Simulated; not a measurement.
Unnamed-code run on a defect of In (1 atoms in the cell): self-consistent single point.

Method of the run: PBE, PAW files (plane waves; the unnamed code).

The change in words: 2 x 1 x 1 supercell, one In atom taken out, nothing relaxed; kpoints.mp_grid.grid: 14 14 14 → 7 14 14. Reference geometry:
```xyz
1
Lattice="-1.6299 1.6299 2.4824 1.6299 -1.6299 2.4824 1.6299 1.6299 -2.4824" Properties=species:S:1:pos:R:3 pbc="T T T"
In     0.0000     0.0000     0.0000
```

Reference input (self-consistent single point, DFT, PBE, plane waves, PAW files): basis.ecutwfc = 420 eV; kpoints.mp_grid.grid = 14 14 14; hamiltonian.xc = pbe; hamiltonian.pseudopotentials = {kind: paw} (the program's default PAW files); scf.occupations.method = fermi_dirac; scf.occupations.width = 0.1 eV. This run's input differs from it in these lines:

Unnamed-code input:
```diff
@@ -2,3 +2,3 @@
   lattice:
-    - [-1.629875, 1.629875, 2.482425]
+    - [-3.259750, 3.259750, 4.964850]
     - [1.629875, -1.629875, 2.482425]
@@ -6,3 +6,3 @@
   atoms:
-    - { symbol: In, position_ang: [0.000000, 0.000000, 0.000000] }
+    - { symbol: In, position_ang: [-1.629875, 1.629875, 2.482425] }
 basis:
@@ -10,3 +10,3 @@
 kpoints:
-  mp_grid: { grid: [14, 14, 14] }
+  mp_grid: { grid: [7, 14, 14] }
 hamiltonian:
```

Output (repeated stretches shortened):

```
SCF iter   1: F=—  HF=-5597.520267 eV  |F-HF|=—  |Δ(HF+E_count)|=         —  Δρ=1.01e-2  dr2=1.17e-1  ethr=3.10e-3  ⟨swp⟩=5.9  Hψ=26504  notcnv=0
all-band conjugate gradients solve this SCF's bands
preconditioner: auto → LDOS
SCF iter   2: F=—  HF=-5597.483903 eV  |F-HF|=—  |Δ(HF+E_count)|=   3.64e-2  Δρ=4.87e-3  dr2=1.16e-2  ethr=9.02e-4  ⟨swp⟩=3.0  Hψ=11018  notcnv=0
SCF iter   3: F=—  HF=-5597.487016 eV  |F-HF|=—  |Δ(HF+E_count)|=   3.11e-3  Δρ=3.27e-3  dr2=4.80e-3  ethr=8.92e-5  ⟨swp⟩=2.0  Hψ=8189  notcnv=0
SCF iter   4: F=—  HF=-5597.484660 eV  |F-HF|=—  |Δ(HF+E_count)|=   2.36e-3  Δρ=4.25e-4  dr2=1.50e-4  ethr=3.69e-5  ⟨swp⟩=2.0  Hψ=6391  notcnv=0
SCF iter   5: F=—  HF=-5597.484723 eV  |F-HF|=—  |Δ(HF+E_count)|=   6.23e-5  Δρ=6.01e-5  dr2=3.89e-6  ethr=1.15e-6  ⟨swp⟩=3.0  Hψ=6705  notcnv=0
SCF iter   6: F=—  HF=-5597.484724 eV  |F-HF|=—  |Δ(HF+E_count)|=   9.68e-7  Δρ=8.71e-6  dr2=8.41e-8  ethr=7.69e-10  ⟨swp⟩=5.2  Hψ=22376  notcnv=0
SCF iter   7: F=-5597.484724 eV  HF=-5597.484724 eV  |F-HF|=2.95e-9  |Δ(HF+E_count)|=   9.01e-8  Δρ=1.55e-6  dr2=1.74e-9  ethr=6.47e-10  ⟨swp⟩=2.8  Hψ=13201  notcnv=0
SCF 1 converged in 7 iterations: F = -5597.484724 eV  dr2 = 1.74e-9
Free energy (F): -5597.484724 eV
Internal energy: -5597.461950 eV  (E = F + TS)
E sigma→0 (E₀):  -5597.473337 eV
Entropy (-TS):   -0.022774 eV (-22.774 meV/atom)
Fermi energy:    3.345674 eV
--- Forces (eV/Å), atoms counted from 1 ---
  atom   1  In     0.00000000     0.00000000     0.00000000
--- Stress (GPa, compression-positive) ---
       -1.916028       0.000000       0.000000
        0.000000      -1.310400       0.751697
        0.000000       0.751697      -1.967476
  P = ⅓ Tr σ = -1.7313 GPa (-17.313 kbar)
  The stress holds the Pulay correction. Without it, at fixed plane waves, as pw.x and ABINIT print it: P = -1.7462 GPa
```

The run converged in 7 iterations. Against the reference run the free energy goes up by 432 meV/atom. The supercell has only two sites, so half of all In atoms are missing: this is not the formation energy of an isolated vacancy, which needs a much larger cell.

The starting cell has typed, rounded lattice constants, without a prior relaxation at this level. Its lattice was rescaled by up to half a per cent.
